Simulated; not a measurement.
What biaxial strain +2.48 %, plane normal [111], relaxed out of plane does to BaTiO3

Consider BaTiO₃ in the cubic perovskite structure (space group Pm-3m, No. 221; a = 3.994 Å). Axes: x, y, z lie along the cube axes.

Now apply this change: biaxial strain +2.48 %, plane normal [111], relaxed out of plane (Cartesian); in-plane vectors clamped, the third vector and the atoms free.

Calculations: Kohn–Sham DFT with the r2SCAN functional, run with PAW and 500 eV plane waves, scalar-relativistic without spin-orbit coupling, earlier PAW set. Γ-centred 8×8×8 mesh, Fermi–Dirac width 0.05 eV.

```tsv
quantity	base	changed	shift
volume per atom	12.75 Å³	13.23 Å³	+0.48 Å³
shortest interatomic distance	1.997 Å	2.023 Å	+0.0254 Å
energy relative to the base (free energy F)	0 meV/atom	+19 meV/atom	+19 meV/atom
pressure (mean of the normal stresses, compression positive)	0.00 GPa	-6.06 GPa	-6.06 GPa
band gap	2.18 eV	1.95 eV	-0.23 eV
gap character	–	indirect, T → Γ	–
smallest direct gap	2.28 eV	2.00 eV	-0.28 eV
electron mass	–	0.76 mₑ out of plane, 0.60 mₑ in plane (at Γ)	–
hole mass	–	2.1 mₑ out of plane, 1.0 mₑ in plane (at T)	–
out-of-plane strain	–	-1.20 %	–
ratio −ε⊥/ε∥	–	0.48	–
mean in-plane stress (compression positive)	–	-9.1 GPa	–
```

Final structure (turned so that z lies along the plane normal):

```
BaTiO3
1.0
    5.78905     0.00000     0.00000
    2.89453     5.01347     0.00000
    2.89453    -1.67116     2.27859
Ba Ti O
1 1 3
Cartesian
  0.00000   0.00000   0.00000
  2.89453   1.67116   1.13929
  1.44726   2.50673   0.00000
  4.34179   2.50673   0.00000
  2.89453   0.00000   0.00000
```

Masses are band curvatures over ±0.01 Å⁻¹ around the edge. Stability against distortions was not tested. The final runs are not spin-polarised. Many cubic perovskites are stable only at high temperature; tilts and polar distortions were not tested. This is not the structure that BaTiO3 has at room temperature and ambient pressure. k-point labels follow each cell's own Brillouin zone.
